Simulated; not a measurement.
**A self-consistent single point of ZnS (P6_3mc, 28 atoms in the cell) with the unnamed code**

Method of the run: PBE, PAW files (plane waves; the unnamed code).

Input as run:

Unnamed-code input:
```yaml
# ZnS
crystal:
  lattice:
    - [3.780066, 0.000000, 0.000000]
    - [-1.890033, 3.273633, 0.000000]
    - [0.000000, 0.000000, 43.281841]
  atoms:
    - { symbol: Zn, position: [0.666667, 0.333333, 0.071500] }
    - { symbol: Zn, position: [0.333333, 0.666667, 0.571500] }
    - { symbol: Zn, position: [0.000000, 0.000000, 0.642900] }
    - { symbol: Zn, position: [0.000000, 0.000000, 0.142900] }
    - { symbol: Zn, position: [0.333333, 0.666667, 0.785700] }
    - { symbol: Zn, position: [0.666667, 0.333333, 0.285700] }
    - { symbol: Zn, position: [0.000000, 0.000000, 0.357200] }
    - { symbol: Zn, position: [0.000000, 0.000000, 0.857200] }
    - { symbol: Zn, position: [0.666667, 0.333333, 0.928600] }
    - { symbol: Zn, position: [0.333333, 0.666667, 0.428600] }
    - { symbol: Zn, position: [0.333333, 0.666667, 0.214300] }
    - { symbol: Zn, position: [0.666667, 0.333333, 0.714300] }
    - { symbol: Zn, position: [0.333333, 0.666667, 0.000000] }
    - { symbol: Zn, position: [0.666667, 0.333333, 0.500000] }
    - { symbol: S, position: [0.333333, 0.666667, 0.482000] }
    - { symbol: S, position: [0.666667, 0.333333, 0.982000] }
    - { symbol: S, position: [0.333333, 0.666667, 0.053600] }
    - { symbol: S, position: [0.666667, 0.333333, 0.553600] }
    - { symbol: S, position: [0.666667, 0.333333, 0.339300] }
    - { symbol: S, position: [0.333333, 0.666667, 0.839300] }
    - { symbol: S, position: [0.000000, 0.000000, 0.410700] }
    - { symbol: S, position: [0.000000, 0.000000, 0.910700] }
    - { symbol: S, position: [0.666667, 0.333333, 0.767800] }
    - { symbol: S, position: [0.333333, 0.666667, 0.267800] }
    - { symbol: S, position: [0.000000, 0.000000, 0.196400] }
    - { symbol: S, position: [0.000000, 0.000000, 0.696400] }
    - { symbol: S, position: [0.666667, 0.333333, 0.125000] }
    - { symbol: S, position: [0.333333, 0.666667, 0.625000] }
basis:
  ecutwfc: 30.9 Ry
kpoints:
  mp_grid:
    grid: [5, 5, 1]
hamiltonian:
  xc: pbe
  pseudopotentials:
    paw: { folder: ./paw }
    kind: paw
scf:
  occupations:
    method: fixed
output:
  forces: true
  eigenvalues: true
  stress: true
```

The program printed (abridged):

```
WARN the atoms were moved onto the symmetric positions of the space group found under crystal.symmetry.tolerance 1.0e-5 (fractional …
WARN dft: RAYON_NUM_THREADS=1 ignored (pool sized by the plan → 1); use --threads N
Pseudopotentials: kind: paw
Pseudopotential: Zn, paw, valence charge 12
Pseudopotential: S, paw, valence charge 6
Crystal: 28 atoms, lattice volume = 535.593 Å³
Basis set: ecut = 420.4159175005146 eV, 10525 PW (Γ), exchange–correlation on 54×54×600 points (8 copies of the dense FFT grid, shifted against one another)
Bands: 154, of which v1, the nominal top of the filled ones, is band 126 counted from 1 (125 counted from 0)
Symmetry: 12 space group operations
Space group: P63mc (ITA 186), of the structure as read, at distance tolerance 8.1e-5 Å
k-points: 5 of 25
Initial density: superposition of atomic densities (chi_scale 0.1, normalization cell, long waves kept (reshape's long-wave potential 0.00 eV rms))
Initial wavefunctions: pseudopotential atomic-orbital guess
Eigensolver: davidson
Functional: x = pbe(κ = 0.804, μ = 0.2195149727645171), c = pbe(β = 0.06672455060314922)
SCF iter   1: F=—  HF=-59119.201536 eV  |F-HF|=—  |Δ(HF+E_count)|=         —  Δρ=4.12e-2  dr2=5.72e0  ethr=3.10e-3  ⟨swp⟩=4.8  Hψ=3005  notcnv=0  defer=109
all-band conjugate gradients solve this SCF's bands
preconditioner: auto → Resta (q_TF=auto, 2.406 Å⁻¹)
SCF iter   2: F=—  HF=-59118.042610 eV  |F-HF|=—  |Δ(HF+E_count)|=    1.16e0  Δρ=1.68e-2  dr2=1.29e0  ethr=2.27e-3  ⟨swp⟩=2.0  Hψ=1417  notcnv=0  defer=120
SCF iter   3: F=—  HF=-59117.904911 eV  |F-HF|=—  |Δ(HF+E_count)|=   1.38e-1  Δρ=1.11e-2  dr2=4.30e-1  ethr=5.12e-4  ⟨swp⟩=2.0  Hψ=1239  notcnv=0  defer=124
SCF iter   4: F=—  HF=-59117.826341 eV  |F-HF|=—  |Δ(HF+E_count)|=   7.86e-2  Δρ=3.32e-3  dr2=3.93e-2  ethr=1.71e-4  ⟨swp⟩=2.0  Hψ=1461  notcnv=0  defer=129
SCF iter   5: F=—  HF=-59117.849912 eV  |F-HF|=—  |Δ(HF+E_count)|=   2.36e-2  Δρ=5.11e-4  dr2=1.77e-3  ethr=1.56e-5  ⟨swp⟩=2.8  Hψ=1243  notcnv=0  defer=130
SCF iter   6: F=—  HF=-59117.853165 eV  |F-HF|=—  |Δ(HF+E_count)|=   3.25e-3  Δρ=2.55e-4  dr2=3.63e-4  ethr=7.01e-7  ⟨swp⟩=2.0  Hψ=1303  notcnv=0  defer=130
SCF iter   7: F=—  HF=-59117.853727 eV  |F-HF|=—  |Δ(HF+E_count)|=   5.62e-4  Δρ=9.47e-5  dr2=2.31e-5  ethr=1.44e-7  ⟨swp⟩=2.0  Hψ=1289  notcnv=0  defer=130
SCF iter   8: F=—  HF=-59117.853648 eV  |F-HF|=—  |Δ(HF+E_count)|=   7.96e-5  Δρ=7.19e-5  dr2=1.30e-5  ethr=9.18e-9  ⟨swp⟩=2.0  Hψ=1307  notcnv=0  defer=113
SCF iter   9: F=—  HF=-59117.853645 eV  |F-HF|=—  |Δ(HF+E_count)|=   2.77e-6  Δρ=1.76e-5  dr2=1.02e-6  ethr=5.17e-9  ⟨swp⟩=2.0  Hψ=1220  notcnv=0  defer=113
SCF iter  10: F=-59117.853646 eV  HF=-59117.853646 eV  |F-HF|=1.67e-7  |Δ(HF+E_count)|=   8.36e-7  Δρ=3.37e-6  dr2=7.84e-8  ethr=3.97e-11  ⟨swp⟩=19.4  Hψ=6723  notcnv=0
SCF 1 converged in 10 iterations: F = -59117.853646 eV  dr2 = 7.84e-8
SCF converged after 10 iterations
Free energy (F): -59117.853646 eV
Harris-Foulkes:  -59117.853646 eV  (|F-HF|=1.67e-7)
Internal energy: -59117.853646 eV  (E = F + TS)
E sigma→0 (E₀):  -59117.853646 eV
Fermi energy:    6.186706 eV
--- Per-component energies (eV) ---
  E_band       = 142.576436
  E_kinetic    = 3560.831473
  E_local      = -31472.776220  (includes V_loc(G=0)·N_el)
  E_nonlocal   = 11964.034636
  E_hartree    = 11994.757527
  E_xc         = -2349.842069
  E_vxc        = -1881.492500  (∫ρ·V_xc dr)
  E_paw        = -35089.434070  (= ΣΔE_a)
  E_vpaw       = -6017.539639  (= ΣTr[D̂ρ^β])
  E_aug_tail   = -0.003611  (compensation charges beyond the density's cutoff)
  E_ewald      = -17725.421312
  E_smearing   = -0.000000  (= −TS)
  E_closure    = -0.000000  (closes the sum)
  Σ components = -59117.853646   (vs F -59117.853646, Δ=0.00e0)
--- Forces (eV/Å), atoms counted from 1 ---
  atom   1  Zn    -0.00000000     0.00000000     0.00999361
  atom   2  Zn     0.00000000    -0.00000000     0.00999361
  atom   3  Zn     0.00000000     0.00000000    -0.00173865
  atom   4  Zn     0.00000000     0.00000000    -0.00173865
  atom   5  Zn     0.00000000    -0.00000000     0.02511267
  atom   6  Zn     0.00000000    -0.00000000     0.02511267
   [... 17 lines left out ...]
  atom  24  S     -0.00000000    -0.00000000     0.00651362
  atom  25  S      0.00000000    -0.00000000     0.00142828
  atom  26  S      0.00000000     0.00000000     0.00142828
  atom  27  S      0.00000000    -0.00000000    -0.00297043
  atom  28  S      0.00000000     0.00000000    -0.00297043
  max |Σ_I F_I| component: 3.20e-5 eV/Å
--- Stress (GPa, compression-positive) ---
        4.235311       0.000000       0.000000
        0.000000       4.235311       0.000000
        0.000000       0.000000       4.054242
  P = ⅓ Tr σ = 4.1750 GPa (41.750 kbar)
  The stress holds the Pulay correction. Without it, at fixed plane waves, as pw.x and ABINIT print it: P = 4.0949 GPa
--- Band table (eV; the first three rows and the last of 5) ---
  k-point 0: bands = ["-7.1913", "-7.1509", "-7.1489", "-7.0348", "-7.0265", "-6.8504", "-6.8465", "-6.6330", "-6.6283", "-6.4200", "-6.4144", "-6.2591", "-6.2569", "-6.1986", "-0.2928", "-0.2905", "-0.2876", "-0.2874", "-0.2831", "-0.2828", [...]
  k-point 1: bands = ["-6.9184", "-6.8825", "-6.8801", "-6.7788", "-6.7704", "-6.6151", "-6.6113", "-6.4251", "-6.4203", "-6.2420", "-6.2362", "-6.1054", "-6.1033", "-6.0546", "-0.3337", "-0.3312", "-0.3137", "-0.3074", "-0.2857", "-0.2800", [...]
  k-point 2: bands = ["-6.3435", "-6.3233", "-6.3192", "-6.2625", "-6.2543", "-6.1671", "-6.1643", "-6.0624", "-6.0580", "-5.9653", "-5.9594", "-5.8939", "-5.8920", "-5.8678", "-0.3460", "-0.3369", "-0.3240", "-0.2977", "-0.2836", "-0.2494", [...]
  k-point 4: bands = ["-6.0868", "-6.0793", "-6.0740", "-6.0520", "-6.0442", "-6.0071", "-6.0052", "-5.9599", "-5.9566", "-5.9165", "-5.9106", "-5.8831", "-5.8804", "-5.8703", "-0.2455", "-0.2352", "-0.2310", "-0.2041", "-0.2001", "-0.1753", [...]
```

The run converged in 10 iterations.

The starting cell comes from a database of computed structures (which also holds hypothetical and non-ambient phases and stackings), without a prior relaxation at this level. Its lattice was rescaled by a random factor within 2.5 % of one. With a pressure of about 4 GPa the cell is away from its equilibrium volume at this level. The unnamed code's pressure includes its estimate of the finite-basis (Pulay) stress.
